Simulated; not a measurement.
## PbSe, response to strain

Take PbSe in the rock salt structure (space group Fm-3m, No. 225; a = 6.218 Å) as the base. Axes: x, y, z lie along the cube axes.

Strains are applied to the cell and any free atomic positions relax; under biaxial strain the out-of-plane vector relaxes too.

Level of theory: PBE (PAW; 420 eV plane waves; without spin-orbit coupling).

Candidates:
(a) biaxial strain −3.00 %, plane normal [001], relaxed out of plane
(b) biaxial strain −1.00 %, plane normal [001], relaxed out of plane
(c) biaxial strain −1.50 %, plane normal [001], relaxed out of plane
(d) biaxial strain +0.50 %, plane normal [001], relaxed out of plane

Q: Order them by out-of-plane strain, lowest first.

A: (d) biaxial strain +0.50 %, plane normal [001], relaxed out of plane (-0.11 %), (b) biaxial strain −1.00 %, plane normal [001], relaxed out of plane (+0.21 %), (c) biaxial strain −1.50 %, plane normal [001], relaxed out of plane (+0.32 %), (a) biaxial strain −3.00 %, plane normal [001], relaxed out of plane (+0.65 %)

No phonon test of stability was made.
